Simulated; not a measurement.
The parent structure is B (space group Cmce, No. 64; a = 2.925 Å, b = 5.306 Å, c = 3.249 Å). This is boron in the α-Ga structure type, hypothetical at zero pressure, where real boron is built of icosahedra.

Method: PBEsol, PAW, 420 eV (spin-orbit coupling left out).

For the base:

```
Quantity    Value
--------  -------
Pressure  0.0 GPa
```

Modification: every lattice vector is shortened by 0.91 %; the atoms relax in the strained cell.

### Question
Predict the new pressure and energy relative to the base.

### Answer
The pressure goes from zero to 7.8 GPa; the energy increases by 4.0 meV/atom.

Relaxations keep the symmetry of their start, so a distortion to a lower symmetry or another phase is not found.
